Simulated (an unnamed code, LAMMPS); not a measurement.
Ge well of 16 atomic layers along [001] in random Si0.3Ge0.7, interfaces graded over 8 layers

Cell 17.02 × 17.02 × 57.46 Å, Si113Ge607, 720 atoms. Prepared with Tersoff's 1989 multicomponent potential (SiCGe.tersoff) in LAMMPS: minimisation of the positions in a fixed cell, which is under tension in this potential (pressure −3.0 GPa). 

From there the positions took a few relaxation steps in the same cell, not a full relaxation (forces of some 0.02 eV/Å remain on some atoms), with PBE, support functions at accuracy medium on the grid of 370 eV (unnamed code). Basis: localised support functions (accuracy medium) on a full density matrix. k-points: zone centre alone; occupations: Fermi-Dirac, 0.010 eV; spin polarisation not allowed. No spin-orbit coupling.

Task: What does DFT change in the classical structure?

Result: The energy falls by 0.4 meV an atom over 2 steps; atoms move by 0.020 Å root mean square, 0.05 Å at most.
```tsv
quantity	classical minimum	after DFT steps
4-fold atoms (%)	100.0	100.0
spread of bond angles (°)	0.9	1.1
```
